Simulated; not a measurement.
An input (PBEsol (plane waves to 420 eV, PAW, scalar-relativistic without spin-orbit coupling), earlier PAW set):

Input:
```yaml
crystal:
  lattice:
    - [4.5667456239, 0, 0]
    - [0, 4.5667456239, 0]
    - [2.2833728119, -2.2833728119, 3.2142075312]
  atoms:
    - { symbol: Mg, position: [0, 0, 0] }
    - { symbol: Te, position: [0.75, 0.75, 0.5] }
basis: { ecutwfc: 420, ecutrho_ratio: 4, xc_grid: 2, fft_grid_basis: typed }
kpoints: { mp_grid: { grid: [9, 9, 9] } }
hamiltonian:
  xc: pbesol
  dispersion: none
  pseudopotentials: { paw: { folder: ./paw }, kind: paw }
scf: { occupations: { method: fermi_dirac, width: 0.05 } }
relax: { f_tol: 0.005, max_steps: 50, cell: { stress_tol: 0.01, fix: [a, b, gamma] } }
output: { forces: true, stress: true }
checkpoint: { write: state.ck, write_every: 1000 }
```

Question: Which symmetry and how many k-points will the program report, and about how many plane waves at Γ?

Answer: Space group I-4m2 (ITA 119) with 8 operations, k-points 75 of 729, and 1339 plane waves at Γ.

The cells carry an imposed strain or load. Whether these cells are dynamically stable was not tested. The cell was made from MgTe in the zinc blende structure (space group F-43m, No. 216) by this change: biaxial strain +0.31 %, plane normal [001], relaxed out of plane.
